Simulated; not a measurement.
```yaml
crystal:
  lattice:
    - [8.51571, 4.91780, 3.67006]
    - [-8.50398, 4.91486, 3.64756]
    - [0.00332, -9.83489, 3.66170]
  atoms:
    - { symbol: Sb, position: [0.23919, 0.48556, 0.98603] }
    - { symbol: Sb, position: [0.23740, 0.73920, 0.73377] }
    - { symbol: As, position: [0.22947, 0.97987, 0.47742] }
    - { symbol: Sb, position: [0.49329, 0.22990, 0.98025] }
    - { symbol: Sb, position: [0.23961, 0.23576, 0.23782] }
    - { symbol: Sb, position: [0.48858, 0.48503, 0.73649] }
    - { symbol: Sb, position: [0.48484, 0.74120, 0.48812] }
    - { symbol: Sb, position: [0.72858, 0.99217, 0.97889] }
    - { symbol: As, position: [0.47864, 0.98055, 0.23023] }
    - { symbol: As, position: [0.72371, 0.22397, 0.73637] }
    - { symbol: Sb, position: [0.73577, 0.48459, 0.49050] }
    - { symbol: Sb, position: [0.98638, 0.73925, 0.98595] }
    - { symbol: Sb, position: [0.73470, 0.73927, 0.23603] }
    - { symbol: Sb, position: [0.98582, 0.98798, 0.73466] }
    - { symbol: Sb, position: [0.98818, 0.23733, 0.49100] }
    - { symbol: Sb, position: [0.98680, 0.48600, 0.23736] }
    - { symbol: Sb, position: [0.75692, 0.02118, 0.52110] }
    - { symbol: Sb, position: [0.76166, 0.26011, 0.26516] }
    - { symbol: Sb, position: [0.76242, 0.51234, 0.01151] }
    - { symbol: Sb, position: [0.01819, 0.76952, 0.50717] }
    - { symbol: Sb, position: [0.75954, 0.76354, 0.76098] }
    - { symbol: Sb, position: [0.02029, 0.01039, 0.27115] }
    - { symbol: Sb, position: [0.01303, 0.26079, 0.01172] }
    - { symbol: Sb, position: [0.26204, 0.51034, 0.51118] }
    - { symbol: Sb, position: [0.01369, 0.51318, 0.76235] }
    - { symbol: Sb, position: [0.26568, 0.77633, 0.26575] }
    - { symbol: Sb, position: [0.27232, 0.01016, 0.01843] }
    - { symbol: Sb, position: [0.51801, 0.25288, 0.52087] }
    - { symbol: Sb, position: [0.26468, 0.25739, 0.76079] }
    - { symbol: Sb, position: [0.51262, 0.51357, 0.26523] }
    - { symbol: Sb, position: [0.50833, 0.77191, 0.01820] }
    - { symbol: As, position: [0.52960, 0.02875, 0.76751] }
```

Method: PBE+D3(BJ) (plane waves to 420 eV, PAW). Spin–orbit coupling is left out; with elements this heavy it can move edges by tenths of an eV. Its k-point mesh 4×4×4, Fermi–Dirac width 0.05 eV.

Work out from the relaxed cell above the composition and order of this alloy, its volume and its bond lengths.

A 32-atom cell of (Sb,As) started in the arsenic (A7) type structure, site fractions Sb 0.875, As 0.125, short-range order +0.05 among the nearest mixed sites of the first mixed sublattice (0 is random, a negative value favours unlike neighbours), space group P1 at the end.
| Item | Result |
|---|---|
| volume per atom | 28.71 Å³ |
| Sb–Sb bonds (within 1.22 times the sum of covalent radii) | 3.089 Å on average, from 2.910 to 3.385 (73); this mixes the short bonds within the layers with those longer contacts between layers that fall inside the cutoff, so the average is not a typical bond length |
| As–Sb bonds (within 1.22 times the sum of covalent radii) | 2.759 Å on average, from 2.735 to 2.778 (10) |
| As–As bonds (within 1.22 times the sum of covalent radii) | 2.578 Å on average, from 2.578 to 2.578 (1) |
| check of the structure type | not passed: over a tenth of the atoms count other neighbours than the ideal type within 1.2 times their shortest bond (scaled by covalent radii), so no mixing enthalpy is given; contacts between the layers can fall inside this range too, so the check alone doesn't show that the layered structure is lost |
